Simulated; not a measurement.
A structure of germanium (0 0 1) on silicon (0 0 1) (film strained to the substrate, faces as cut) off equilibrium:

```yaml
crystal:
  lattice:
    - [3.86787, 0.00000, -0.00331]
    - [0.00000, 3.86787, 0.03404]
    - [-0.00956, -0.37372, 28.80141]
  atoms:
    - { symbol: Si, position: [0.13452, 0.06512, 0.07625] }
    - { symbol: Si, position: [0.63861, 0.06669, 0.02903] }
    - { symbol: Si, position: [0.62580, 0.56388, 0.17119] }
    - { symbol: Si, position: [0.12765, 0.56531, 0.12379] }
    - { symbol: Si, position: [0.12338, 0.06613, 0.26612] }
    - { symbol: Si, position: [0.62299, 0.06428, 0.21868] }
    - { symbol: Si, position: [0.62808, 0.57104, 0.36082] }
    - { symbol: Si, position: [0.12617, 0.56801, 0.31344] }
    - { symbol: Si, position: [0.13476, 0.07788, 0.45555] }
    - { symbol: Si, position: [0.63204, 0.07318, 0.40826] }
    - { symbol: Si, position: [0.64521, 0.58513, 0.55010] }
    - { symbol: Si, position: [0.14064, 0.58081, 0.50281] }
    - { symbol: Ge, position: [0.18114, 0.10617, 0.65496] }
    - { symbol: Ge, position: [0.67249, 0.08868, 0.60087] }
    - { symbol: Ge, position: [0.76848, 0.61436, 0.76232] }
    - { symbol: Ge, position: [0.26376, 0.61042, 0.70805] }
    - { symbol: Ge, position: [0.25440, 0.09193, 0.87071] }
    - { symbol: Ge, position: [0.75870, 0.11594, 0.81624] }
    - { symbol: Ge, position: [0.67233, 0.56761, 0.97833] }
    - { symbol: Ge, position: [0.18218, 0.58936, 0.92420] }
```

Calculation: PBE (plane waves to 420 eV, PAW). Scalar-relativistic, without spin–orbit coupling; the runs are not spin-polarised. Its k-point mesh 6×6×1, Fermi–Dirac width 0.05 eV.

Question: What forces act on the atoms (eV/Å, in the order given), and what is the pressure?

Answer: 
```tsv
atom	Fx	Fy	Fz
Si1	0.021	0.021	-0.003
Si2	0.176	0.011	-0.323
Si3	0.043	-0.008	0.022
Si4	0.051	0.016	-0.017
Si5	0.020	0.017	-0.026
Si6	0.045	0.041	-0.007
Si7	-0.005	0.006	0.008
Si8	0.041	0.003	0.011
Si9	0.028	0.021	-0.018
Si10	0.037	0.012	-0.041
Si11	0.154	0.009	0.321
Si12	0.031	-0.008	0.084
Ge13	0.224	-0.014	0.022
Ge14	-0.093	0.021	0.132
Ge15	-0.142	0.017	-0.003
Ge16	-0.335	-0.081	0.007
Ge17	-0.317	0.056	-0.042
Ge18	-0.065	-0.169	0.073
Ge19	-0.066	0.092	-0.149
Ge20	0.152	-0.064	-0.050
```

Pressure: 0.63 GPa.
